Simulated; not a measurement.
## Lu: thickness series

Start from Lu in the hcp (Mg type) structure (space group P6_3/mmc, No. 194; a = 3.504 Å, c = 5.452 Å). Axes: x lies along a and z along c of the hexagonal cell.

Free-standing slabs (1 atom(s) a layer) normal to the z axis with 15 Å of vacuum; in-plane cell held at bulk. The layer spacings were relaxed, but the 3-layer slab stayed at its starting bulk spacing, so its shortest distance equals the bulk's.

The values are results of r2SCAN (PAW, spin-orbit coupling left out), not measurements.

Notes on the quantities. layer's space group: with vacuum; excess energy per area of both faces: slab less bulk energy over the cell's area: twice a surface energy; uncertain by up to 0.1 J/m².

```tsv
case	layer's space group	excess energy per area of both faces	shortest interatomic distance
base	–	–	6.415 bohr
1 layer	P6/mmm (No. 191)	–	6.622 bohr
2 layers	P-3m1 (No. 164)	[?]	[?]
3 layers	P-6m2 (No. 187)	2.55 J/m²	6.415 bohr
4 layers	P-3m1 (No. 164)	2.6 J/m²	6.379 bohr
5 layers	P-6m2 (No. 187)	2.6 J/m²	6.386 bohr
6 layers	P-3m1 (No. 164)	2.6 J/m²	6.386 bohr
7 layers	P-6m2 (No. 187)	2.6 J/m²	6.391 bohr
```

Problem. Estimate the withheld entries. The distance doesn't follow from the other rows by interpolation: consider how two layers relax with no further layers behind them.

Solution. 
- 2 layers, excess energy per area of both faces: 2.43 J/m²
- 2 layers, shortest interatomic distance: 6.266 bohr

The excess energy carries the mismatch between the slab's and the bulk's meshes. No phonon test of stability was made.
